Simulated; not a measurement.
Base system: AlN in the wurtzite structure (space group P6_3mc, No. 186; a = 3.089 Å, c = 4.943 Å). Axes: x lies along a and z along c of the hexagonal cell.

The values are results of LDA, scalar-relativistic without spin-orbit coupling, not measurements.

Before the change:

- Electron mass: 0.320 mₑ (at Γ, along x)
- Band gap: 4.42 eV

The change: uniaxial strain ε_xx = +0.60 %, all other strain components held at zero; the atoms relax in the strained cell.

Q: Estimate the effect on the electron mass, band gap and energy relative to the base.

A: The electron mass along x hardly changes, to 0.315 mₑ (at Γ) (base: 0.320 mₑ); the band gap decreases by 0.07 eV (4.42 eV → 4.35 eV); the energy goes up by 0.5 meV/atom.

Effective masses come from finite differences of ±0.01 Å⁻¹. Whether these cells are dynamically stable was not tested.
